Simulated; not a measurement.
Gap of an H-capped BAs nanowire along [111], 38 atoms a period besides the caps at several levels, all on one geometry.

Levels: PBE (plane waves to 420 eV, PAW); PBE with spin-orbit coupling run with an electronic-structure code; r2SCAN (plane waves to 500 eV, PAW). Unmarked values and the geometry are of the first. Mesh 1×1×4. No spin polarisation. It repeats along c; a and b span vacuum. An idealised model, cut from the bulk lattice. Symmetry and one short period hold its shape; lower forms weren't sought. Values not marked SOC lack spin–orbit coupling.

```json
[
 {"level": "PBE", "gap (eV)": "3.08"},
 {"level": "PBE+SOC", "gap (eV)": "3.08"},
 {"level": "r2SCAN", "gap (eV)": "___"}
]
```

Question: Complete the blanks.

Answer: 
- r2SCAN, gap (eV): 3.37
